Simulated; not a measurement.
We consider ZrO₂ (Pbca, No. 61, 24 atoms in the cell; start mp-1190186; a measured phase of this formula has another space group), described by PBEsol (PAW).

Numerical settings: plane-wave cutoff 520 eV, 8×4×6 k mesh (along the axes of the cell as run), Fermi–Dirac smearing 0.01 eV, scalar-relativistic PAW data made under PBE.

Cell (relaxed at this level):

Space group Pbca (No. 61); a = 5.071 Å, b = 10.044 Å, c = 5.249 Å, α = β = γ = 90.00°

```csv
atom,site,symmetry,x,y,z
Zr,8c,1,0.2526,0.1153,0.0350
O,8c,1,0.1279,0.2099,0.3750
O,8c,1,0.4977,0.4774,0.2388
```

Task: What does this level give for the band gap and smallest direct gap on the k points sampled?

Result: 
band gap: 3.74 eV
smallest direct gap on the k points sampled: 3.87 eV

Spin–orbit coupling is not included.

Computed values are for the static lattice.

Cost on a shared machine: around 5 core-minutes (rough).

A start named mp-… is a Materials Project structure, which need not be a measured phase.

The program is an electronic-structure code.
